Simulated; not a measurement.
Input and output of a self-consistent single point for black phosphorus, P (4 atoms in the cell; Cm only because one atom is displaced) (unnamed code).

Level of theory: PBE, norm-conserving files (source: dft) (plane waves; the unnamed code).

```xyz
4
Lattice="1.6467 -5.2138 0.0000 1.6467 5.2138 0.0000 0.0000 0.0000 4.3581" Properties=species:S:1:pos:R:3 pbc="T T T"
P      1.6467     4.1533     4.0568
P      1.6467     1.0605     1.8278
P      1.6467    -1.0605     2.5303
P      1.6467    -4.1533     0.3513
```

Reference input (self-consistent single point, DFT, PBE, plane waves, default PAW files): basis.ecutwfc = 420 eV; kpoints.mp_grid.grid = 8 8 6; hamiltonian.xc = pbe; hamiltonian.pseudopotentials = {kind: paw} (the program's default PAW files); scf.occupations.method = fermi_dirac; scf.occupations.width = 0.05 eV. This run's input differs from it in these lines:

Unnamed-code input:
```diff
@@ -11,3 +11,3 @@
 basis:
-  ecutwfc: 420.0
+  ecutwfc: 1195.0
 kpoints:
@@ -16,3 +16,3 @@
   xc: pbe
-  pseudopotentials: { kind: paw }
+  pseudopotentials: { kind: nc, source: dft }
 scf:
```

The program printed (abridged):

```
SCF iter   1: F=—  HF=-753.797714 eV  |F-HF|=—  |Δ(HF+E_count)|=         —  Δρ=3.93e-2  dr2=7.70e-1  ethr=3.10e-3  ⟨swp⟩=7.5  Hψ=12267  notcnv=0
all-band conjugate gradients solve this SCF's bands
preconditioner: auto → none
SCF iter   2: F=—  HF=-753.671582 eV  |F-HF|=—  |Δ(HF+E_count)|=   1.26e-1  Δρ=1.85e-2  dr2=1.47e-1  ethr=3.10e-3  ⟨swp⟩=1.0  Hψ=2508  notcnv=0
   [... lines left out ...]
SCF iter   5: F=—  HF=-753.650738 eV  |F-HF|=—  |Δ(HF+E_count)|=   3.79e-4  Δρ=2.78e-4  dr2=6.60e-5  ethr=7.46e-6  ⟨swp⟩=2.5  Hψ=2362  notcnv=0
SCF iter   6: F=—  HF=-753.650712 eV  |F-HF|=—  |Δ(HF+E_count)|=   2.57e-5  Δρ=1.02e-4  dr2=1.86e-5  ethr=3.30e-7  ⟨swp⟩=2.9  Hψ=3127  notcnv=0
SCF iter   7: F=—  HF=-753.650709 eV  |F-HF|=—  |Δ(HF+E_count)|=   3.46e-6  Δρ=2.41e-5  dr2=4.07e-7  ethr=9.32e-8  ⟨swp⟩=2.2  Hψ=2334  notcnv=0
SCF iter   8: F=-753.650709 eV  HF=-753.650709 eV  |F-HF|=2.38e-8  |Δ(HF+E_count)|=   2.02e-7  Δρ=9.70e-6  dr2=3.89e-8  ethr=5.00e-10  ⟨swp⟩=8.3  Hψ=10167  notcnv=0
SCF 1 converged in 8 iterations: F = -753.650709 eV  dr2 = 3.89e-8
Free energy (F): -753.650709 eV
Internal energy: -753.648915 eV  (E = F + TS)
E sigma→0 (E₀):  -753.649812 eV
Entropy (-TS):   -0.001794 eV (-0.449 meV/atom)
Fermi energy:    7.859845 eV
--- Forces (eV/Å), atoms counted from 1 ---
  atom   1  P     -0.00000000    -0.24758527    -0.49610939
  atom   2  P      0.00000000     0.25484138     0.24959468
  atom   3  P      0.00000000    -0.25251651     0.35192484
  atom   4  P      0.00000000     0.24525580    -0.10540877
--- Stress (GPa, compression-positive) ---
        3.080307       0.000000       0.000000
        0.000000       4.252984       0.618174
        0.000000       0.618174       1.764649
  P = ⅓ Tr σ = 3.0326 GPa (30.326 kbar)
  The stress holds the Pulay correction. Without it, at fixed plane waves, as pw.x and ABINIT print it: P = 3.0276 GPa
```

The run converged in 8 iterations. Against the reference run the pressure moves little (2.99 to 3.03 GPa) and the largest force moves little (0.561 to 0.554 eV/Å).

The starting cell has typed, rounded lattice constants, without a prior relaxation at this level. Its lattice was rescaled by up to half a per cent. One atom was moved a little off its site on purpose. The unnamed code's pressure includes its estimate of the finite-basis (Pulay) stress.

Cost on one core of a shared machine: roughly 50 s.
